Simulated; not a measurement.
# Pulling apart bcc V on a (211) plane

A periodic column of 10 atoms of bcc V on a (211) plane, 12.2 Å high with a cross-section of 11.00 Å², is opened rigidly by δ between two planes (V and V) that lie 1.22 Å apart in the crystal; no atom relaxes. E is the energy per area over the closed crystal. It reaches 5.55 J/m² at δ = 3.5 Å and 5.774 J/m² at 7 Å, which is taken as W, the work of separation into unrelaxed faces. Rose's binding relation, made for metals, has E = W·[1 - (1 + t)·exp(-t)] with t = δ/λ, so each row gives a t, and t should be a line through zero in δ. At large t a small error in W moves t much: 1 % in W is about 0.05 at t = 3. Computed with PBE (plane waves to 420 eV, PAW). All rows share a 16×10×4 k mesh and Fermi-Dirac smearing of 0.1 eV (energies taken to zero smearing), without spin polarisation or spin-orbit coupling.

```csv
δ (Å),t,E (J/m²)
0.30,0.39,0.336
0.45,0.59,0.692
0.60,0.80,1.113
0.80,1.09,1.714
1.00,1.37,2.304
1.70,?,?
```

Taking a straight line for t over the 5 complete rows: With u = δ - 0.63, the rows have u = -0.33000, -0.18000, -0.03000, 0.17000, 0.37000. Means: u 0, t 0.848. About the means, the sum of products is 0.43330 and the sum of squares of u is 0.30800; the slope is their ratio. Least squares gives t = 0.848 + 1.407·u. Residuals (row less fit): 0.006, -0.005, -0.006, 0.003, 0.001; standard error 0.006 (degrees of freedom: 3). The slope gives λ = 0.71 Å, and the line's value at δ = 0 is -0.04, where the relation has zero. The relation's largest opening stress is W/(e·λ) = 5.774/(2.718 × 0.71) × 10 = 30 GPa; the steepest step between computed openings has 30 GPa.

Question: What does the fit predict for t at δ = 1.70, and how far is the calculated value from it?

Answer: u = 1.07000, so t = 0.848 + 1.407 × 1.07000 = 2.353. The calculation gives 2.37, 0.017 above the prediction (0.9 % of the range of t in the table). The row lies outside the fitted rows, so this is an extrapolation.

 Openings of 0.15, 1.3, 2.2 and 2.8 Å were run too and aren't shown. Only series are tabulated where E rises all the way to W of 0.6 J/m² or more and the shown t lie near a line through zero, so the table doesn't show how often the relation holds.

In energy, the predicted t means E = 5.774 × [1 - (1 + 2.35)·exp(-2.35)] = 3.93 J/m², against 3.95 J/m² from the run.

Each row is one calculation, so residuals can be the form's limits or numerical noise.
